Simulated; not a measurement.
A geometry from early in the relaxation of a constructed model of the (110) surface of bcc Mo, a pseudomorphic layer of Ir in the host's stacking (bottom of the slab: a bare face, its two planes held).

```yaml
crystal:
  lattice:
    - [2.73735, 0.00000, 0.00000]
    - [-0.91245, 2.58080, 0.00000]
    - [0.00000, 0.00000, 30.00000]
  atoms:
    - { symbol: Mo, position: [0.50000, 0.50000, 0.26988] }
    - { symbol: Mo, position: [0.00000, 0.00000, 0.34438] }
    - { symbol: Mo, position: [0.50000, 0.50000, 0.41888] }
    - { symbol: Mo, position: [0.00000, 0.00000, 0.49338] }
    - { symbol: Mo, position: [0.50000, 0.50000, 0.56789] }
    - { symbol: Mo, position: [0.00000, 0.00000, 0.64239] }
    - { symbol: Ir, position: [0.50000, 0.50000, 0.73012] }
```

Slab: 7 atoms, 13.8 Å thick at the start with caps and adatoms (thin: gaps and levels are the slab's own); k 14x14x1, smearing 0.1 eV, dipole-corrected; one frame; symmetry of the start imposed; no spin, no spin-orbit, no U.

Task: Which of the free atoms feel forces over three tenths of the largest with PBE, and what are they? Held atoms (counted from 1): 1, 2.

Result: 

```tsv
atom	Fx (eV/Å)	Fy	Fz
Ir7	0.00	0.00	-1.96
Mo6	0.00	0.00	1.63
```
